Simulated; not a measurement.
Response to strain in Cs2AgBiBr6

The reference is Cs2AgBiBr6 (space group Fm-3m, No. 225; a = 11.1874 Å).

Strains are applied to the cell and any free atomic positions relax.

All numbers come from PBEsol (PAW, no spin-orbit coupling).

```tsv
isotropic strain (%)	pressure (GPa)
-3	3.1
-2.25	2.2
-1.5	?
-0.75	0.6
0	0.0
```

Q: Fit P = P₀ − Bδ + Cδ² with δ = (1 + ε)³ − 1 to the rows shown and predict the withheld row.

A: Least squares on the printed values gives P₀ = 0.0 GPa, B = 25.4 GPa, C = 118 GPa (largest residual 0.0 GPa); this predicts 1.3 GPa, and the run gives 1.4 GPa, in agreement.

Whether these cells are dynamically stable was not tested.
